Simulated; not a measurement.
Base system: Mo in the bcc (W type) structure (space group Im-3m, No. 229; relaxed with 0.1 eV smearing).

```
CELL_PARAMETERS angstrom
     -1.58059     1.58059     1.58059
      1.58059    -1.58059     1.58059
      1.58059     1.58059    -1.58059
ATOMIC_POSITIONS crystal
  Mo 0.00000 0.00000 0.00000
```

Cartesian axes are those of the cell as printed.

All numbers come from PBE, PAW, 420 eV (without spin-orbit coupling), earlier PAW set.

Base values:

```
Item       Result
--------  -------
Pressure  0.0 GPa
```

The change: biaxial strain +1.01 %, plane normal [110], relaxed out of plane (Cartesian); in-plane vectors clamped, the third vector and the atoms free.

What happens to the ratio −ε⊥/ε∥, energy relative to the base and pressure?

The ratio −ε⊥/ε∥ is 0.90; the energy increases by 4.1 meV/atom; the pressure (mean of the normal stresses, compression positive) goes from zero to -2.7 GPa.

No phonon test of stability was made. The final runs are not spin-polarised.
